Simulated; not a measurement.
A self-consistent single point of CoPd3 (P6_3/mmc, 8 atoms in the cell) with the unnamed code.

Level of theory: PBEsol, default PAW files made with PBE (plane waves; the unnamed code).

```
CoPd3
1.0
    5.49291     0.00000     0.00000
   -2.74646     4.75700     0.00000
    0.00000     0.00000     4.46522
Co Pd
2 6
Direct
  0.66667   0.33333   0.25000
  0.33333   0.66667   0.75000
  0.33956   0.16978   0.75000
  0.66044   0.83022   0.25000
  0.16978   0.33956   0.25000
  0.83022   0.66044   0.75000
  0.83022   0.16978   0.75000
  0.16978   0.83022   0.25000
```
Moments meant for the start (each program seeds them in its own way; μB, in the order of the atoms Co Co Pd Pd Pd Pd Pd Pd): 3.0 3.0 1.0 1.0 1.0 1.0 1.0 1.0.

Reference input (self-consistent single point, DFT, PBEsol, plane waves, default PAW files made with PBE): basis.ecutwfc = 30.9 Ry; kpoints.mp_grid.grid = 5 5 5; hamiltonian.xc = pbesol; hamiltonian.pseudopotentials = {kind: paw} (the program's default PAW files); magnetization.spin_polarized = true; scf.occupations.method = cold; scf.occupations.width = 0.0147 Ry. This run's input differs from it in these lines:

Unnamed-code input:
```diff
@@ -24,3 +24,3 @@
 scf:
-  occupations: { method: cold, width: 0.0147 Ry }
+  occupations: { method: cold, width: 0.0037 Ry }
 output:
```

Output, abridged:

```
SCF iter   1: F=—  HF=-51633.565939 eV  |F-HF|=—  |Δ(HF+E_count)|=         —  Δρ=1.56e-1 (↑1.23e-1 ↓1.56e-1)  dr2=8.19e1  dr2_m=7.28e0  M=7.058 μB ∫|m|=7.228 μB  β_m=0.30  ethr=3.10e-3  ⟨swp⟩=6.0  Hψ=10475  notcnv=0  defer=14
Mixer restart at iter 1: flushing history
all-band conjugate gradients solve this SCF's bands
preconditioner: auto → Kerker (q_TF=auto, 2.819 Å⁻¹)
   [... lines left out ...]
SCF iter  16: F=—  HF=-51625.132744 eV  |F-HF|=—  |Δ(HF+E_count)|=   5.98e-7  S|Δr|=    0.00e0  Δρ=4.33e-5 (↑7.19e-6 ↓4.33e-5)  dr2=2.44e-6  dr2_m=3.90e-7  M=6.487 μB ∫|m|=6.955 μB  β_m=0.64  ethr=3.44e-10  ⟨swp⟩=2.0  Hψ=4358  notcnv=0  defer=393
SCF iter  17: F=-51625.132744 eV  HF=-51625.132744 eV  |F-HF|=6.58e-8  |Δ(HF+E_count)|=   1.08e-8  S|Δr|=    0.00e0  Δρ=8.60e-6 (↑1.31e-6 ↓8.60e-6)  dr2=7.99e-8  dr2_m=1.75e-8  M=6.487 μB ∫|m|=6.955 μB  ethr=7.04e-11  ⟨swp⟩=10.3  Hψ=13843  notcnv=0
SCF 1 converged in 17 iterations: F = -51625.132744 eV  dr2 = 7.99e-8
Stability not checked (fill_not_monotonic)
Magnetization: 6.4869 μB (74.2434 up, 67.7566 down)
Absolute magnetization: 6.9551 μB (∫|ρ↑−ρ↓|, with the PAW one-centre terms)
Spin contamination: 0.1673 ħ² per cell (⟨S²⟩ above its minimum at these occupations)
Per-site moments (μB): [2.2031, 2.2031, 0.3806, 0.3806, 0.3806, [...]
Free energy (F): -51625.132744 eV
Internal energy: -51625.131703 eV  (E = F + TS)
   [... lines left out ...]
Fermi energy:    18.346289 eV
   [... lines left out ...]
  atom   8  Pd     0.01222579    -0.00705856     0.00000000
--- Stress (GPa, compression-positive) ---
       -9.674290       0.000000       0.000000
       -0.000000      -9.674290       0.000000
        0.000000       0.000000     -10.594309
  P = ⅓ Tr σ = -9.9810 GPa (-99.810 kbar)
  The stress holds the Pulay correction. Without it, at fixed plane waves, as pw.x and ABINIT print it: P = -10.0500 GPa
```

The run converged in 17 iterations. Against the reference run the free energy falls by 1.7 meV/atom, the pressure moves little (-9.97 to -9.98 GPa), the largest force goes from 0.005 to 0.014 eV/Å and the size of the net moment stays at 0.81 μB/atom. Both runs use the same 5 × 5 × 5 mesh, whose convergence was not tested. In a metal a narrower smearing needs a denser mesh, so these small changes in energy and force may partly be k-point error.

The starting cell comes from a database of computed structures (which also holds hypothetical and non-ambient phases and stackings), without a prior relaxation at this level. The magnetic order is the one reached from the typed start; others were not searched systematically. With a pressure of about -10 GPa the cell is away from its equilibrium volume at this level. The unnamed code's pressure includes its estimate of the finite-basis (Pulay) stress.

Cost on one core of a shared machine: roughly 30 s.
